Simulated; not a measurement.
InAgTe2 under a change: uniaxial strain ε_xx = −2.25 %

Base system: InAgTe2 in the chalcopyrite structure (space group I-42d, No. 122; a = 6.569 Å, c = 12.999 Å). Axes: x, y, z lie along a, b, c of the conventional cell.

Now apply this change: the cell is compressed by 2.25 % along x with no lateral relaxation, atoms relaxed at fixed cell.

Level of theory: PBE, no SOC. Γ-centred 7×7×7 mesh, Fermi–Dirac width 0.05 eV.

```csv
quantity,base,changed,shift
space group,I-42d (No. 122),I2_12_12_1 (No. 24),–
shortest interatomic distance,2.813 Å,2.788 Å,-0.025 Å
energy relative to the base (free energy F),0 meV/atom,+2.7 meV/atom,+2.7 meV/atom
"pressure (mean of the normal stresses, compression positive)",0.01 GPa,0.88 GPa,+0.877 GPa
band gap (uncertain: the Fermi level lies in a band; the base alone),0.05 eV,0.11 eV,+0.06 eV
largest internal atomic displacement,–,0.013 Å,–
"stress (xx, yy, zz, yz, xz, xy; compression positive)",–,"(1.12, 0.76, 0.77, 0.00, 0.00, 0.00) GPa",–
```

Cost of the whole job for the changed cell (relaxation, final SCF and bands): very roughly 11 core-minutes.

With Te present, leaving out spin-orbit coupling can change the band edges. Stability against distortions was not tested. A zero or small gap of InAgTe2 can be the functional's error rather than a property of the material.
